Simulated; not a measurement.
One structure in several materials: (110) film, 7 layers, bare. Model cells with vacuum, each cut from its own PBE crystal and relaxed in the symmetry of the start; in-plane lattice held, smallest surface cell. Spin was allowed only where a name says so.

Candidates: AlSb (zinc blende); ZnTe (zinc blende); AlAs (zinc blende); AlP (zinc blende). No spin-orbit coupling.

### Question
Put the candidates in order of gap, lowest first, for PBE.

### Answer
AlSb (zinc blende) (0.61 eV), AlAs (zinc blende) (0.89 eV), AlP (zinc blende) (1.1 eV), ZnTe (zinc blende) (1.5 eV)
